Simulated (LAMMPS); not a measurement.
Segregation of Ni to boundaries in Pt (fcc) at 0 K.

Level of theory: classical force field (static), pair style eam, the elements' _u3.eam files (universal-3 set of Foiles, Baskes and Daw); code LAMMPS.

Negative energies mean that Ni prefers the boundary site to the bulk. Only a limited number of sites nearest the boundary plane were tried (60 for Σ89). "Binding sites" is the share of these that bind Ni, not of all sites in the boundary, and the layer they cover is thinner for boundaries with large cells. Stronger sites farther from the plane may have been missed.

```
boundary                         strongest binding  binding sites  boundary energy
-------------------------------  -----------------  -------------  ---------------
Σ11 symmetric tilt [1-10] (332)           -0.47 eV           27 %       0.748 J/m²
Σ17 symmetric tilt [001] (410)            -0.65 eV           73 %       0.978 J/m²
Σ17 symmetric tilt [1-10] (223)           -0.41 eV           67 %       0.605 J/m²
Σ21 symmetric tilt [111] (4-51)           -0.44 eV           47 %       0.788 J/m²
Σ27 symmetric tilt [1-10] (552)           -0.50 eV           73 %       0.886 J/m²
Σ3 symmetric tilt [1-10] (112)            -0.32 eV           53 %       0.593 J/m²
Σ37 symmetric tilt [001] (610)            -0.73 eV           53 %       0.871 J/m²
Σ39 symmetric tilt [111] (5-72)           -0.58 eV           53 %       0.906 J/m²
Σ51 symmetric tilt [1-10] (772)           -0.50 eV           60 %       0.854 J/m²
Σ65 symmetric tilt [001] (810)            -0.76 eV           67 %       0.774 J/m²
Σ89 symmetric tilt [001] (850)            -0.78 eV           53 %       0.865 J/m²
```
